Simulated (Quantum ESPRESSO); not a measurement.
Band structure of PbO (P1, 4 atoms in the cell).

```
CELL_PARAMETERS angstrom
      3.99951     0.00000     0.00000
      0.00000     3.99951     0.00000
      0.00000     0.00000     5.25982
ATOMIC_POSITIONS crystal
  Pb 0.47889 0.97764 0.20750
  Pb 0.00235 0.53142 0.78832
  O  0.50881 0.48480 0.00319
  O  0.00995 0.00613 0.00099
```

Method of the run: LDA (PZ), GBRV 1.5 ultrasoft (LDA) pseudopotentials (plane waves; Quantum ESPRESSO).

Settings: ecutwfc = 40 Ry; ecutrho = 200 Ry; occupations = smearing; smearing = fermi-dirac; degauss = 0.0036749 Ry; potentials = {Pb: pb_lda_v1.uspp.F.UPF, O: o_lda_v1.2.uspp.F.UPF}; K_POINTS = automatic 4 4 3 0 0 0; conv_thr = 1e-11 Ry.

The starting cell comes from a database of computed structures (which also holds hypothetical and non-ambient phases and stackings), without a prior relaxation at this level. Its atoms were displaced at random from the sites of space group no. 129. Spin-orbit coupling is off.

Q: Predict the gap along the standard path and the places of the band edges.

A: The gap along the path is 1.42 eV, from a point between M and Γ to Z; the smallest direct gap on it is 1.90 eV.

Levels in eV from the top of the valence band on the SCF mesh, bands 17 to 24:
| point | 17 | 18 | 19 | 20 | 21 | 22 | 23 | 24 |
|---|---|---|---|---|---|---|---|---|
| Γ | -1.96 | -1.92 | -1.69 | 0.00 | 2.01 | 4.41 | 6.16 | 6.27 |
| X | -3.16 | -3.08 | -1.50 | -1.20 | 3.22 | 3.57 | 5.83 | 5.95 |
| M | -1.51 | -1.35 | -1.23 | -1.21 | 1.84 | 1.89 | 5.35 | 5.45 |
| Z | -1.98 | -1.94 | -1.71 | -0.67 | 1.48 | 4.26 | 4.65 | 4.69 |
| R | -3.25 | -3.13 | -0.94 | -0.75 | 2.98 | 3.13 | 6.36 | 6.66 |
| A | -1.90 | -1.74 | -1.23 | -1.22 | 3.91 | 3.91 | 4.31 | 4.39 |
